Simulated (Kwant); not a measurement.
Kwant, Hückel tight-binding model, one pz orbital an atom, one spin, coherent transport at 0 K. Conductance is in e²/h.

System: π system c1ccncc1 between two chain leads. The π system is taken as planar. Atoms are numbered from 0 in the order of the SMILES. Site energies (eV, carbon 0): [0.0, 0.0, 0.0, -1.35, 0.0, 0.0]. Bonds (i, j, β in eV): (0,1,-2.7) (1,2,-2.7) (2,3,-2.7) (3,4,-2.7) (4,5,-2.7) (5,0,-2.7). Leads: chains of hopping −4.1 eV, joined by −0.81 eV to atoms 1 and 2.

Site energies and bond integrals are typed Hückel values.

Sweep values stay those of the base run.

One input was changed, with this effect: transmission at E = 0 0.0035 → < 1e-12.

**Question.** Which change was it?
A) contacts moved from atoms [1, 2] to [0, 1]
B) contacts moved from atoms [1, 2] to [0, 2]
C) contacts moved from atoms [1, 2] to [2, 4]
D) contacts moved from atoms [1, 2] to [1, 4]
E) contacts moved from atoms [1, 2] to [1, 5]

**Answer.** E, contacts moved from atoms [1, 2] to [1, 5]
